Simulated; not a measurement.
A hypothetical phase is included: elements placed on a structure type, which no database files for this compound.

By PBEsol, the system below comes out a metal.

Data:

```
Cr
1.0
    3.52982     0.00000     0.00000
    0.00000     3.52982     0.00000
    1.76491    -1.76491     2.49596
Cr
2
Direct
  0.25000   0.25000   0.50000
  0.50000   0.50000   0.00000
```

The cell was relaxed by PBE-D3(BJ); by PBEsol it stands under a pressure of 8.5 GPa.

Signs of the converged moments (0: under 0.4 μB), in the order of the atoms: + −.

The current flows along the normal of the first two printed cell vectors, the (001) plane of the conventional cell. No spin-orbit coupling; the value is a mean over 0.1 eV about the Fermi level. The run is spin-polarised; it was started from parallel moments and converged to the antiferromagnetic (compensated) order, which was not compared with others.

Task: Estimate the ballistic conductance per area that PBEsol returns for this system.

Result: 0.46 × 10¹⁵ S/m² for both spins.
